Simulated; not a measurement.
Levels about the gap of amorphous In₉Ga₉Zn₉O₃₈Zr (66 atoms in a cell of 834 Å³, 5.87 g/cm³; zone centre alone, so wide bands show as single levels with stretches between that a denser mesh fills), at the geometry that PBE relaxed, where it gives 1.5 GPa on a denser mesh. The participation number counts the atoms over which a state spreads; weights are charges in smoothed Voronoi cells. The levels come from a single point, so bond lengths are those of that geometry. Method of the levels: PBE, scalar-relativistic without spin-orbit coupling. Sampling: the zone centre alone; Fermi-Dirac width 0.02 eV; no spin polarisation. At PBE the highest filled level is spread over fewer atoms than the levels just below it, but is not confined to one atom.

It comes from a melt-quench run on a machine-learned potential (CHGNet), relaxed afterwards by DFT. O atoms were pushed apart under 1.9 Å during the dynamics, to hinder bonds among them. The hot cell started wider than the set density and was brought back towards it in steps. It is the lowest in DFT energy of 2 quenches. It is a model cell: composition and starting density were chosen by hand, and all elements were melted together. No dispersion term was used. Its density started from a set value of 5.87 and ended at 5.87 g/cm³. The simulated quench (nominally 320 K/ps over its main leg) is rapid and tends to freeze in more defects than a deposited or slowly cooled glass has. A cell of this size samples the disorder only roughly. The volume was held where the preparation left it and the shape relaxed, at a PBE pressure of 1.5 GPa. Stress components on the final sampling reach 1.6 GPa.

```
E - E(highest filled), eV  filling  participation number        largest on  weight O  weight In  weight Zn  weight Ga
-------------------------  -------  --------------------  ----------------  --------  ---------  ---------  ---------
-0.32                       filled                  16.1   O, 3 neighbours      0.89       0.02       0.07       0.02
-0.27                       filled                  21.6   O, 4 neighbours      0.88       0.02       0.08       0.02
-0.22                       filled                  17.9   O, 3 neighbours      0.90       0.03       0.05       0.01
-0.20                       filled                  31.2   O, 3 neighbours      0.84       0.01       0.12       0.02
-0.12                       filled                  22.9   O, 4 neighbours      0.82       0.02       0.14       0.02
-0.11                       filled                  25.2   O, 5 neighbours      0.84       0.01       0.13       0.02
0.00                        filled                  11.9   O, 3 neighbours      0.82       0.02       0.14       0.02
1.06                         empty                  57.8  In, 5 neighbours      0.52       0.22       0.15       0.11
3.53                         empty                  24.4  In, 5 neighbours      0.55       0.32       0.04       0.04
3.62                         empty                  27.1  In, 6 neighbours      0.53       0.26       0.10       0.04
3.77                         empty                  34.1  Zn, 3 neighbours      0.54       0.18       0.19       0.04
3.99                         empty                  34.7  In, 5 neighbours      0.55       0.25       0.10       0.04
4.12                         empty                  31.4  Zr, 7 neighbours      0.53       0.20       0.11       0.07
4.32                         empty                  30.6  In, 5 neighbours      0.53       0.24       0.09       0.05
```

Most localised among these is the filled level at 0.00 eV, spread over about 12 atoms with its largest weight on an O atom, which has 3 neighbours (Ga 1.87 Å, Zn 1.94 Å, In 2.14 Å).
